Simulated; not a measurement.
The parent structure is Mo in the bcc (W type) structure (space group Im-3m, No. 229; a = 3.161 Å; relaxed with 0.1 eV smearing). Axes: x, y, z lie along the cube axes.

Method: PBE, without spin-orbit coupling.

Perturbation: the cell is compressed by 2.50 % along z with no lateral relaxation; the atoms relax in the strained cell.

Problem. Predict the stress tensor and what it implies for the stiffness.

Solution. Stress of the strained cell less that of the base (GPa, compression positive):
```
    4.3     0.0     0.0
    0.0     4.3     0.0
    0.0     0.0    12.4
```

Then −Δσ_ii/ε with ε = -0.0250 gives secant stiffness values (nonlinear terms included at this strain): C33 ≈ 496 GPa, C13 ≈ 173 GPa and C23 ≈ 173 GPa.

As a check, the harmonic strain energy −½ V₀ Δσ:ε is 15 meV/atom; the computed energy rise is 15 meV/atom.

Whether these cells are dynamically stable was not tested. All final runs are without spin polarisation.
